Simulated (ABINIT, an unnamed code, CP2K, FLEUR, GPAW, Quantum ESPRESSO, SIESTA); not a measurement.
## One structure in several programs: CaClF (P4/nmm, 6 atoms in the cell)

Self-consistent single point.

```yaml
crystal:
  lattice:
    - [3.87066, 0.00000, 0.00000]
    - [0.00000, 3.87066, 0.00000]
    - [0.00000, 0.00000, 6.83236]
  atoms:
    - { symbol: Ca, position: [0.00000, 0.50000, 0.80483] }
    - { symbol: Ca, position: [0.50000, 0.00000, 0.19517] }
    - { symbol: Cl, position: [0.50000, 0.00000, 0.64510] }
    - { symbol: Cl, position: [0.00000, 0.50000, 0.35490] }
    - { symbol: F, position: [0.50000, 0.50000, 0.00000] }
    - { symbol: F, position: [0.00000, 0.00000, 0.00000] }
```

All programs got the same cell, k-point mesh and kind of occupations (in the unnamed code's words: kpoints.mp_grid.grid = 7 7 4; scf.occupations.method = fermi_dirac; scf.occupations.width = 0.05 eV); potentials, basis and cutoffs are each program's usual ones.

| code | model | pressure (GPa) | largest force (eV/Å) | gap on the mesh (eV) | k-points | cutoff |
|---|---|---|---|---|---|---|
| Quantum ESPRESSO | LDA (PZ), GBRV 1.5 ultrasoft (LDA) pseudopotentials | -5.07 | 0.266 | 5.411 | 30 | 40 Ry |
| FLEUR | LDA (Vosko-Wilk-Nusair), all-electron FLAPW (FLEUR), scalar-relativistic valence | – | 0.257 | 5.424 | 30 | Kmax 4 1/bohr |
| unnamed code | LDA (PW92), default PAW files made with PBE | -5.23 | 0.271 | 5.413 | 30 | 420 eV |
| CP2K | LDA (Pade form), GPW, DZVP-MOLOPT-SR-GTH basis, GTH-PADE potentials (GTH_POTENTIALS) | -3.73 | 0.093 | 5.646 | 99 | grid 550 Ry |
| ABINIT | LDA (PW92), norm-conserving pseudopotentials (PseudoDojo nc-sr-04 LDA standard) | -5.03 | 0.286 | 5.415 | 30 | 1143 eV |
| GPAW | LDA (Perdew-Wang 92), GPAW PAW datasets LDA (gpaw-data 1.0.1) | – | 0.237 | 5.415 | 30 | 900 eV |
| SIESTA | LDA PW92, numerical atomic orbitals TZP, PseudoDojo LDA standard norm-conserving potentials (rewritten from UPF to PSML) | -3.83 | 0.095 | 5.779 | 102 | grid 300 Ry |

Size of the force on each atom (eV/Å): Sizes of forces hide their directions.

```
code                Ca1    Ca2    Cl3    Cl4     F5     F6
----------------  -----  -----  -----  -----  -----  -----
Quantum ESPRESSO  0.266  0.266  0.027  0.027  0.000  0.000
FLEUR             0.257  0.257  0.059  0.059  0.000  0.000
unnamed           0.271  0.271  0.027  0.027  0.000  0.000
CP2K              0.093  0.093  0.010  0.010  0.000  0.000
ABINIT            0.286  0.286  0.031  0.031  0.000  0.000
GPAW              0.237  0.237  0.020  0.020  0.000  0.000
SIESTA            0.065  0.065  0.095  0.095  0.000  0.000
```

A dash marks a value that a program does not give, or that is left out as unsure.

Gaps are read on the mesh.

The spread over the programs that give each value: pressure within 1.50 GPa; largest force within 0.193 eV/Å; gap on the mesh within 0.368 eV.

The starting cell comes from a database of computed structures (which also holds hypothetical and non-ambient phases and stackings), without a prior relaxation at this level. Its lattice was rescaled by a random factor within 2.5 % of one. On the unnamed code's run: In the base run, with a pressure of about -5 GPa the cell is away from its equilibrium volume at this level.

Task: Why do the programs differ, and what cannot be compared?

Result: Differences of this kind can come from the potentials, where these differ, and from what each basis and cutoff leave unconverged. The zero of total energies and Fermi levels follows the potentials and each program's conventions, so they are not compared here. CP2K and SIESTA use small atom-centred bases, whose incompleteness enters pressures, forces and empty levels differently from a plane-wave cutoff. FLEUR treats all electrons, but the usual bases taken here (sphere radii, linearisation, local orbitals, empty states) were not tested for convergence, so the values are no reference for the others. The unnamed code's pressure is given at a fixed set of plane waves, as the other plane-wave codes print theirs; with its correction for the finite basis it is -4.90 GPa (the shift of 0.33 GPa shows how far the cutoff is from converged). The pressure of GPAW is left out: its cutoff lies under the one at which its stress was checked. The same LDA comes in different parametrisations, which differ slightly. The programs reduce the same mesh by symmetry to different extents, which changes the work and not the result. In the pressure, CP2K (by 1.34) and SIESTA (by 1.25) lie more than 1 GPa from the median of the plane-wave programs. In the gap, CP2K (by 0.232) and SIESTA (by 0.365) lie more than 0.12 eV from the median of the plane-wave programs. In the force vectors, CP2K (by 0.175) and SIESTA (by 0.204) lie more than 0.08 eV/Å from the median of the plane-wave programs.

Left out of this page: Elk (failed or unconverged).

The unnamed code is a program for electronic structure.

Keys are those of the unnamed code.
